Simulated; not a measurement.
## V_O+Y_Zr+Y_Zr in monoclinic ZrO2

These are PBE, PAW (plane waves to 420 eV) values and carry that method's errors. A 2×2×2 supercell of 96 sites was used; the energies come from a 2×2×2 shifted sampling of its zone. Sites at the start: the O(1,3-fold) site; Zr 2.06 Å away; Zr 2.08 Å away. Finite-size correction: monopole term and site-potential alignment. Dielectric constants: PBE linear response of the host. Finite-size and sampling errors can reach tenths of an eV here.  Spin–orbit coupling is left out. Each state is the lowest found from its start.

```tsv
charge	moment (μB)	point group	largest move off a lattice site (Å)	image correction with alignment (eV)
+1*	1.0	C1	0.28	–
0	not spin-polarised	C1	0.28	0.00
−1	1.0	C1	0.17	0.14
```

* At this level the carrier isn't localised at the defect: at charge +1 holes occupy the valence band. Such a state is shallow or no state of the defect, and this cell gives it no level.

Point groups are those of the whole cell at tolerances of 0.03 and 0.1 Å ("near" where only the looser one holds); none is given for unsettled states.

Transition levels above the valence-band maximum: ε(0/−1) = 3.02 eV. On the lower envelope of the bound states, inside the gap: (0/−1) at 3.02 eV.

Flagged in the runs: a doubtful potential alignment, a host whose relaxation on this sampling wasn't shown to rest.

All states together cost very roughly 2.6 core-hours.
